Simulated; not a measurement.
Surface energy of faces of hexagonal (lonsdaleite) Ge in PBE and in RPBE, in the program (plane waves, PAW). Symmetric slabs relaxed with PBE from ideal cuts in 1x1 cells (the lowest computed cut and spin start of each face; real faces may reconstruct in larger cells); RPBE values are single points on them, with the bulk at the same level. No spin-orbit coupling, no U.

```json
[
 {"face": "(0001)", "PBE (J/m²)": "1.07", "RPBE (J/m²)": "0.99"},
 {"face": "(10-10)", "PBE (J/m²)": "0.90", "RPBE (J/m²)": "0.83"},
 {"face": "(10-11) (2 Ge–Ge bonds formed)", "PBE (J/m²)": "0.96", "RPBE (J/m²)": "?"},
 {"face": "(10-12)", "PBE (J/m²)": "1.09", "RPBE (J/m²)": "0.97"},
 {"face": "(11-20)", "PBE (J/m²)": "1.02", "RPBE (J/m²)": "0.94"}
]
```

Fit a straight line y = a·x + b by least squares to the 4 complete rows (x: PBE (J/m²); y: RPBE (J/m²)).

the means are x̄ = 1.0200 and ȳ = 0.9325; Σ(x − x̄)² = 0.021800 and Σ(x − x̄)(y − ȳ) = 0.017800, so a = 0.817 and b = ȳ − a·x̄ = 0.100. The largest residual is 0.020.

What does the line predict for the withheld row, (10-11) (2 Ge–Ge bonds formed), and what did the calculation give?

the line gives 0.88; the calculation gave 0.86, a miss of -0.02, of the size of the fitted rows' scatter and rounding.

The program is an electronic-structure code.
